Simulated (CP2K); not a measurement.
Several settings converged on Sb (Im-3m, 1 atom in the cell): the body-centred cubic high-pressure phase, held here near zero pressure, not the rhombohedral semimetal that is stable at ambient conditions

```
Sb
1.0
    3.22505     0.00000     0.00000
   -1.07502     3.04061     0.00000
   -1.07502    -1.52030     2.63324
Sb
1
Direct
  0.00000   0.00000   0.00000
```

Base method: CP2K with LDA (Pade form), GPW, DZVP-MOLOPT-SR-GTH basis, GTH-PADE potentials (GTH_POTENTIALS).

Base settings: CUTOFF = 400 Ry; REL_CUTOFF = 50 Ry; SMEAR/METHOD = GAUSSIAN; SIGMA = 0.1 eV; KPOINTS/SCHEME = MONKHORST-PACK 6 6 6; GAMMA_CENTERED = T; XC_FUNCTIONAL = PADE; Sb/BASIS_SET = DZVP-MOLOPT-SR-GTH-q5; Sb/POTENTIAL = GTH-PADE-q5; METHOD = GPW.

**The k-point mesh at a smearing width of 0.02 eV**

In this ladder: SIGMA = 0.02 eV. Moved along: GAMMA_CENTERED.

Only quantities that move along the ladder and can be compared are tabulated.

```csv
KPOINTS/SCHEME,free energy less the last step's (meV/atom),pressure (GPa)
MONKHORST-PACK 4 4 4,87.33,-1.79
MONKHORST-PACK 5 5 5,44.32,-1.17
MONKHORST-PACK 6 6 6,68.85,1.61
MONKHORST-PACK 8 8 8,20.24,0.16
MONKHORST-PACK 9 9 9,-20.35,0.64
MONKHORST-PACK 11 11 11,-2.79,0.12
MONKHORST-PACK 14 14 14,-5.22,0.60
MONKHORST-PACK 16 16 16,0.94,0.62
MONKHORST-PACK 20 20 20,0.00,0.62
```

Coarsest KPOINTS/SCHEME that holds the pressure within 0.05 GPa of the last step, with all finer ones: MONKHORST-PACK 14 14 14; the step before is off by 0.49 GPa.

Coarsest KPOINTS/SCHEME that holds the free energy within 2 meV/atom of the last step, with all finer ones: MONKHORST-PACK 16 16 16; the step before is off by 5.2 meV/atom.

**The width of Fermi-Dirac smearing**

In this ladder: SMEAR/METHOD = FERMI_DIRAC; SIGMA = default; KPOINTS/SCHEME = MONKHORST-PACK 10 10 10.

Narrow widths need finer meshes than wide ones, so the last steps can hold mesh noise.

Only quantities that move along the ladder and can be compared are tabulated; pressure and forces are left out, as mesh noise rules them at narrow widths.

| ELECTRONIC_TEMPERATURE | free energy less the last step's (meV/atom) | energy extrapolated to zero width less the last step's (meV/atom) |
|---|---|---|
| 11604.5 K | -1000.07 | -31.74 |
| 5802.26 K | -260.08 | -15.59 |
| 3481.36 K | -99.67 | -12.17 |
| 2320.9 K | -47.13 | -7.59 |
| 1160.45 K | -11.38 | -2.22 |
| 580.23 K | 0.00 | 0.00 |

Widest ELECTRONIC_TEMPERATURE that holds the free energy within 5 meV/atom: not settled: the last two steps still differ by 11 meV/atom, over half the tolerance, so the ladder does not show it.

Widest ELECTRONIC_TEMPERATURE that holds the energy extrapolated to zero width within 2 meV/atom: not settled: the last two steps still differ by 2.2 meV/atom, over half the tolerance, so the ladder does not show it.

The extrapolation to zero width removes most of the smearing's effect on the energy.

**The width of cold smearing**

In this ladder: SMEAR/METHOD = MARZARI_VANDERBILT; KPOINTS/SCHEME = MONKHORST-PACK 10 10 10.

Narrow widths need finer meshes than wide ones, so the last steps can hold mesh noise.

Only quantities that move along the ladder and can be compared are tabulated; pressure and forces are left out, as mesh noise rules them at narrow widths.

| SIGMA | free energy less the last step's (meV/atom) |
|---|---|
| 1 eV | -18.76 |
| 0.5 eV | -10.02 |
| 0.3 eV | -5.29 |
| 0.2 eV | -3.32 |
| 0.1 eV | -0.73 |
| 0.05 eV | 0.00 |

Widest SIGMA that holds the free energy within 2 meV/atom of the last step, with all finer ones: 0.1 eV; the step before is off by 3.3 meV/atom.

On the base run: the starting cell comes from a database of computed structures (which also holds hypothetical and non-ambient phases and stackings), without a prior relaxation at this level. Its lattice was rescaled by up to half a per cent. Values carry the incompleteness of an atom-centred basis.

Left out of this page: 4 runs of the series outside the window shown, repeating another row's setting, or not comparable.
